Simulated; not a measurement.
A geometry from early in the relaxation of a constructed model of the (110) surface of bcc Nb, a cell of two sites (a+b, b-a) surface alloy, Al on one Nb site of the top plane (bottom of the slab: a bare face, its two planes held).

```xyz
12
Lattice="1.9115 2.7033 0.0000 -3.8231 2.7033 0.0000 0.0000 0.0000 28.0000" Properties=species:S:1:pos:R:3 pbc="T T T"
Nb     0.9558     1.3517     8.2116
Nb    -1.9116     1.3517     8.2116
Nb     0.0000     0.0000    10.5528
Nb    -0.9558     2.7033    10.5528
Nb     0.9558     1.3517    12.8939
Nb    -1.9116     1.3517    12.8939
Nb     0.0000     0.0000    15.2351
Nb    -0.9558     2.7033    15.2351
Nb     0.9558     1.3517    17.5762
Nb    -1.9116     1.3517    17.5762
Al     0.0000     0.0000    19.7884
Nb    -0.9558     2.7033    19.7884
```

Slab: 12 atoms, 11.6 Å thick at the start; k 11x8x1, smearing 0.1 eV, dipole-corrected; one frame; symmetry of the start imposed; no spin, no spin-orbit, no U.

### Question
Which of the free atoms feel forces over three tenths of the largest in PBE, and what are they? Held atoms (counted from 1): 1, 2, 3, 4.

### Answer


```csv
atom,Fx (eV/Å),Fy,Fz
Nb9,0.00,0.00,-0.88
Nb10,0.00,0.00,0.77
Nb12,0.00,0.00,-0.41
Al11,0.00,0.00,0.36
Nb8,0.00,0.00,0.29
```
